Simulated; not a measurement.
## Quick settings and what they miss: Hf₂GaSb₃ (P-4m2, 6 atoms in the cell)

Self-consistent single point.

```yaml
crystal:
  lattice:
    - [3.95523, 0.00000, 0.00000]
    - [0.00000, 3.95523, 0.00000]
    - [0.00000, 0.00000, 8.78620]
  atoms:
    - { symbol: Hf, position: [0.50000, 0.00000, 0.73987] }
    - { symbol: Hf, position: [0.00000, 0.50000, 0.26013] }
    - { symbol: Ga, position: [0.50000, 0.50000, 0.00000] }
    - { symbol: Sb, position: [0.50000, 0.00000, 0.38354] }
    - { symbol: Sb, position: [0.00000, 0.50000, 0.61646] }
    - { symbol: Sb, position: [0.00000, 0.00000, 0.00000] }
```

Level of theory: PBEsol, PAW files made with PBE (plane waves).

Base settings: basis.ecutwfc = 420 eV; kpoints.mp_grid.grid = 7 7 3; hamiltonian.xc = pbesol; hamiltonian.pseudopotentials = {kind: paw} (the program's default PAW files); scf.occupations.method = fermi_dirac; scf.occupations.width = 0.1 eV.

Tight run (finer mesh or higher cutoff; not a proven limit): basis.ecutwfc: 420 eV → 590 eV; kpoints.mp_grid.grid: 7 7 3 → 10 10 5; scf.convergence.dr2_threshold: default (1e-07 eV) → 1e-09 eV. It gave Fermi level (on the code's own zero) 13.89 eV; pressure -5.49 GPa; largest force (vector length) 0.026 eV/Å.

Quick runs, as changes from the base:
- A: the base itself
- B: basis.ecutwfc: 420 eV → 295 eV; kpoints.mp_grid.grid: 7 7 3 → 4 4 4
- C: basis.ecutwfc: 420 eV → 210 eV; kpoints.mp_grid.grid: 7 7 3 → 2 2 2; kpoints.mp_grid.shift: default → 0.5 0.5 0.5
- D: basis.ecutwfc: 420 eV → 210 eV; kpoints.mp_grid.grid: 7 7 3 → 4 4 4
- E: basis.ecutwfc: 420 eV → 250 eV; kpoints.mp_grid.grid: 7 7 3 → 3 3 3; kpoints.mp_grid.shift: default → 0.5 0.5 0.5; scf.convergence.dr2_threshold: default (1e-07 eV) → 0.0001 eV

Energies are extrapolated to zero smearing width, which holds to low order in the width alone.

The count of work is k-points × plane waves × bands × iterations; it is no time. 

Pressures in the table are the program's without its Pulay estimate, at a fixed set of plane waves; the tight run's value above holds the estimate.

The starting cell comes from a database of computed structures (which also holds hypothetical and non-ambient phases and stackings), without a prior relaxation at this level. Its lattice was rescaled by a random factor within 2.5 % of one. In the base run, with a pressure of about -5 GPa the cell is away from its equilibrium volume at this level.

```
run  energy less tight (meV/atom)  pressure less tight (GPa)  largest miss in a force vector (eV/Å)  count of work / tight
---  ----------------------------  -------------------------  -------------------------------------  ---------------------
A                            -1.5                      -0.01                                  0.028                   0.15
B                            85.6                      -5.20                                  0.113                  0.081
C                          2958.4                    -114.74                                  0.504                 0.0022
D                          3122.4                    -114.56                                  0.287                  0.044
E                           603.1                     -31.39                                  0.228                  0.013
```

Among the runs at the tight run's level, the energy misses run from 1.5 to 3122.4 meV/atom.

Left out of this page: 1 run of the series outside the window shown, repeating another row's setting, or not comparable.

Keys are those of the program.
